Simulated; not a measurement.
Consider RbCl in the rock salt structure (space group Fm-3m, No. 225).

```yaml
crystal:
  lattice:
    - [0.00000, 3.30692, 3.30692]
    - [3.30692, 0.00000, 3.30692]
    - [3.30692, 3.30692, 0.00000]
  atoms:
    - { symbol: Cl, position: [0.00000, 0.00000, 0.00000] }
    - { symbol: Rb, position: [0.50000, 0.50000, 0.50000] }
```

Cartesian axes are those of the cell as printed.

All numbers come from r2SCAN (plane waves to 500 eV, PAW, no spin-orbit coupling).

Base values:

| Quantity | Value |
|---|---|
| Band gap | 5.55 eV |

Perturbation: a free-standing slab of 4 layers (8 atoms, 2 a layer) is cut normal to the z axis, with 15 Å of vacuum and the in-plane cell held at bulk.

Question: How does this affect the excess energy per area of both faces, gap character, band gap and change of the spacing d12 from its bulk value of 3.307 Å?

Answer: The excess energy per area of both faces (slab less bulk energy over the cell's area: twice a surface energy) amounts to 0.26 J/m²; the gap character comes out as direct at Γ; the band gap drops by 0.065 eV (5.55 eV → 5.49 eV); the change of the spacing d12 from its bulk value of 3.307 Å comes out as -0.8 %.

Slab and bulk use different k-meshes, which limits the precision of the excess energy. Stability against distortions was not tested. k-point labels follow each cell's own Brillouin zone.

The program is a first-principles code.
